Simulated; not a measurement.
A geometry from early in the relaxation of OH on the 1x1 (101) surface of anatase TiO2 (cut with top plane O), one in a 2x1 cell, started at the site 'top O #2'.

Host crystal: anatase TiO2, with a band gap (PBE, scalar-relativistic without spin-orbit coupling).

```xyz
38
Lattice="7.5975 0.0000 0.0000 1.8994 5.2090 0.0000 0.0000 0.0000 28.5000" Properties=species:S:1:pos:R:3 pbc="T T T"
O      1.8994     2.2734     9.5548
O      5.6981     2.2734     9.5548
Ti     1.8994     3.8696    10.4672
Ti     5.6981     3.8696    10.4672
O      3.7988     4.3968    10.2347
O      7.5975     4.3968    10.2347
O      3.7988     0.6610    10.9426
O      7.5975     0.6610    10.9426
Ti     1.8994     1.0646    10.9433
Ti     5.6981     1.0646    10.9433
O      1.8994     2.8956    11.9562
O      5.6982     2.8956    11.9562
O      1.8994     0.6402    13.0347
O      5.6981     0.6402    13.0347
Ti     1.8994     2.3918    13.9586
Ti     5.6982     2.3918    13.9586
O      3.7988     2.8112    14.0001
O      7.5975     2.8112    14.0001
O      1.8994     4.3244    14.4999
O      5.6981     4.3244    14.4999
Ti     3.7987     4.7437    14.5414
Ti     7.5975     4.7437    14.5414
O      1.8994     1.2863    15.4653
O      5.6981     1.2863    15.4653
O      3.7988     4.2399    16.5438
O      7.5975     4.2399    16.5438
Ti     1.8994     0.8619    17.5567
Ti     5.6981     0.8619    17.5567
O      3.7988     1.2655    17.5574
O      7.5975     1.2655    17.5574
O      1.8994     2.7387    18.2653
O      5.6981     2.7387    18.2653
Ti     3.7988     3.2660    18.0328
Ti     7.5975     3.2660    18.0328
O      3.7988     4.8621    18.9452
O      7.5975     4.8621    18.9452
O      1.8994     2.7387    19.6052
H      2.4494     2.7387    20.4052
```

Set-up: 38 atoms, 9.4 Å thick at the start under the adsorbate (thin: gaps and levels are the slab's own); mesh 3x4x1; 0.01 eV smearing; dipole correction on; one frame; no symmetry held; spin-polarised, no spin-orbit, no U, no dispersion correction.

Problem. Which of the free atoms feel forces over three tenths of the largest with PBE, and what are they? Held atoms (counted from 1): 1, 2, 3, 4, 5, 6, 7, 8, 9, 10, 11, 12, 13, 14.

Solution. 

| atom | Fx (eV/Å) | Fy | Fz |
|---|---|---|---|
| O37 | -4.03 | -0.24 | 7.32 |
| O31 | 1.75 | 0.85 | -5.49 |
| Ti33 | 2.73 | 0.52 | -0.93 |
| Ti27 | -0.08 | -1.90 | -1.76 |
